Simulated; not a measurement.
The parent structure is Te (space group P3_121, No. 152; a = 4.5211 Å, c = 5.9549 Å; made of chains).

(Cell as relaxed with PBE.)

Levels (PAW, earlier PAW set): PBE (420 eV, no spin-orbit coupling); PBEsol (420 eV, no spin-orbit coupling).

Each level relaxes its own structure.

| base | PBE | PBEsol |
|---|---|---|
| volume per atom | 35.14 Å³ | 32.04 Å³ |
| lattice parameter a | 452.1 pm | 431.7 pm |
| band gap | 0.23 eV | under 0.01 eV (practically zero) |

One thing is altered: full substitution Te → Se, then cell and atoms are relaxed.

```tsv
quantity	PBE	PBEsol
band gap	1.03 eV	(withheld)
shortest interatomic distance	240.0 pm	(withheld)
gap character	indirect, L → H	(withheld)
electron mass	0.16 mₑ along c, 0.37 mₑ across (at H)	(withheld)
```

Predict the PBEsol column.


- band gap, PBEsol: 0.39 eV
- shortest interatomic distance, PBEsol: 243.7 pm
- gap character, PBEsol: indirect, L–H (83 % along) → H
- electron mass, PBEsol: 0.086 mₑ (at H)

PBE's band gap lies 0.64 eV above PBEsol's; PBE's shortest interatomic distance lies 3.7 pm below PBEsol's (1.5 %); they disagree on the gap character. The two levels end in clearly different cell shapes (a soft spacing or a collapse), which may drive these differences. Neither level is exact; PBEsol is the comparison here, not a measurement.

With Te present, leaving out spin-orbit coupling can change the band edges. Effective masses come from finite differences of ±0.01 Å⁻¹. No phonon test of stability was made. No dispersion term is included, though the crystal is made of layers, chains or molecules, so the spacings between chains depend strongly on the functional: they can come out too wide (PBE) or too narrow (PBEsol). A zero or small gap of Te can be the functional's error rather than a property of the material.
